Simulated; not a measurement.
Some atoms of an NVE trajectory of MoSi2 (C11b type), cell Si36Mo18, with the crystal as the starting point, held near 10 GPa [in the run: it stayed crystalline; mean temperature 290 K (target 300 K); density 6.44 g/cm³, volume -3 % from the start crystal's]; time step 2.0 fs, velocity Verlet. Method: PBE (plane waves, PAW). On the run's last frame a denser k-mesh moved the forces by 0.055 eV/Å rms, the static pressure by 0.14 GPa and the free energy by 3 meV/atom, which is about how far such values are converged.

| atom | mass (u) | x y z (Å) | v (Å/fs) | F (eV/Å) |
|---|---|---|---|---|
| Si20 | 28.085 | 3.07846 -0.01840 2.67346 | -0.004445 0.000367 0.005078 | 0.8993 -0.4759 0.8006 |
| Mo24 | 95.950 | 4.74955 1.45889 3.99325 | 0.001242 0.000593 -0.001419 | -0.0428 -0.0236 0.4989 |
| Si32 | 28.085 | 3.12499 6.26061 2.80422 | -0.000853 -0.000220 -0.002063 | 0.6911 0.1444 -0.1821 |
| Mo48 | 95.950 | 7.90951 4.68640 4.00427 | 0.001485 -0.000260 -0.001575 | 0.7779 -0.7349 0.4297 |

**Question.** Give their positions one step later.

**Answer.** x' = x + vΔt + FΔt²/(2m), with 1 eV/(Å·u) = 0.0096485 Å/fs².
```tsv
atom	x' y' z' (Å)
Si20	3.07019 -0.01800 2.68417
Mo24	4.75202 1.46007 3.99051
Si32	3.12376 6.26026 2.79997
Mo48	7.91264 4.68573 4.00121
```
